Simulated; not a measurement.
Functionals compared on H on the (100) surface of silicon (p(2x2) alternately buckled dimers; a constructed slab, bottom: dihydride, held), one in a cell of 60 Å², started at the site 'top Si #2', in the program (plane waves, PAW). The structure was relaxed with PBE; the other rows are single points on it, each with its references at the same level. Cutoff 420 eV (500 eV for r2SCAN).

Set-up: 41 atoms, 10.6 Å thick at the start with caps and adatoms under the adsorbate (thin: gaps and levels are the slab's own); mesh 3x3x1; 0.01 eV smearing; dipole correction on; 20 atoms held, the rest relaxed; symmetry of the start imposed; spin-polarised, ending with about 1.0 μB a cell; orders that need a larger cell were not tried, no spin-orbit, no U, no dispersion correction. At the end it is bonded to Si. In PBE it is, or lies within 0.03 eV of, the lowest of the starts that converged. These notes are the PBE run's. RPBE: The program's check for a lower electronic state was not made. r2SCAN: The program's check for a lower electronic state was not made. Adsorption energies are against ½ H2(g). A negative adsorption energy means that the adsorbate is more stable on the surface than in its reference.

```csv
functional,adsorption energy (eV),magnetic moment of the cell (μB),rough cost of the single point
PBE,-0.73,1.00,–
RPBE,-0.67,1.00,very roughly 8 core-minutes
r2SCAN,?,1.00,about 15 core-minutes (a rough figure)
```

**Question.** Some entries are withheld; supply them.

**Answer.** 
- r2SCAN, adsorption energy (eV): -0.97

The program is an electronic-structure code.
